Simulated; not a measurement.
Results of LDA (plane waves, PAW) for ScAlMgO4 (R3m, No. 160, 7 atoms in the cell; start mp-1221961).

Numerical settings: plane-wave cutoff 520 eV, 12×12×12 k mesh, Fermi–Dirac smearing 0.01 eV, scalar-relativistic PAW data made under PBE.

Cell (relaxed at this level):

```
CELL_PARAMETERS angstrom
      1.60342     0.92574     8.18759
     -1.60342     0.92574     8.18759
      0.00000    -1.85147     8.18759
ATOMIC_POSITIONS crystal
  Mg 0.21740 0.21740 0.21740
  Sc 0.00451 0.00451 0.00451
  Al 0.78667 0.78667 0.78667
  O  0.12069 0.12069 0.12069
  O  0.86206 0.86206 0.86206
  O  0.29697 0.29697 0.29697
  O  0.71198 0.71198 0.71198
```

Task: What does this level give for the band gap and smallest direct gap on the k points sampled?

Result: 
- band gap = 4.48 eV (indirect)
- smallest direct gap on the k points sampled = 4.53 eV

Static lattice: no zero-point or thermal effects.

Cost on a shared machine: roughly 70 core-seconds.

A start named mp-… is a Materials Project structure, which need not be a measured phase.

The program is a first-principles code.
